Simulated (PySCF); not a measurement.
PySCF 2.14.0, BP86/def2-svp, df: Ga(Me)2(NHMe) (C[NH][Ga]([CH3])[CH3]), 15 atoms. The geometry is a generated start, not checked to be a minimum at this level.

```json
{
  "task": "energy",
  "method": "bp86",
  "basis": "def2-svp",
  "two_electron_scheme": "density fitting",
  "mol.max_memory": "3000 MB",
  "mf.max_cycle": "100",
  "mf.init_guess": "minao (default)",
  "mf.DIIS": "CDIIS (default)",
  "mf.diis_space": "8 (default)",
  "mf.conv_tol": "1e-09 (default)",
  "mf.grids.level": "3 (default)",
  "basis_functions": "138",
  "grid_points": "175240"
}
```

```xyz
15

Ga     0.1469    -0.0312     0.5776
C     -0.0806    -1.1669     2.2533
H      0.3490    -2.1606     2.1071
H     -1.1358    -1.2945     2.5062
H      0.4231    -0.7013     3.1046
C      1.1869     1.7066     0.3705
H      1.9688     1.6031    -0.3859
H      1.6594     1.9898     1.3144
H      0.5283     2.5218     0.0605
N     -0.6925    -0.7005    -0.9147
C     -0.7690    -0.1653    -2.2693
H     -1.2381    -1.5522    -0.8418
H     -1.7874     0.1528    -2.5265
H     -0.4485    -0.9052    -3.0128
H     -0.1105     0.7035    -2.3429
```

One run each on 2 threads, 1 BLAS thread. Values of level_shift (Hartree) tried: 0 (default), 0.1, 0.3, 1.

Q: Predict the course of the Fock builds along this series.

A: Fewest Fock builds, within one of each other: 0 (default) with 13, 0.1 with 13, 0.3 with 14. The count rises to 57 at 1. All converge to one solution.

| level_shift (Hartree) | Fock builds | end |
|---|---|---|
| 0 (default) | 13 | same solution |
| 0.1 | 13 | same solution |
| 0.3 | 14 | same solution |
| 1 | 57 | same solution |
